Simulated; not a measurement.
Functionals compared on the (100) surface of rock-salt TaC, N on all C sites of the top plane (bottom of the slab: a bare face, its two planes held), in the program (plane waves, PAW). The structure was relaxed with PBE; the other rows are single points on it. Cutoff 420 eV (500 eV for r2SCAN).

Set-up: 12 atoms, 11.2 Å thick at the start; mesh 12x12x1; 0.1 eV smearing; dipole correction on; 4 atoms held, the rest relaxed; held to the start's symmetry, so lower structures may exist; no spin, no spin-orbit, no U. In PBE it is, or lies within 0.01 eV a 1x1 cell of, the lowest of the 2 structures of its composition computed so far; larger cells were not tried. These notes are the PBE run's.

```tsv
functional	work function of the top face (eV)	rough cost of the single point
PBE	3.23	–
RPBE	3.04	around 30 core-seconds (rough)
r2SCAN	___	roughly 60 core-seconds
```

Problem. Complete the blanks.

Solution. 
- r2SCAN, work function of the top face (eV): 3.13

The program is a quantum-chemistry and plane-wave code.
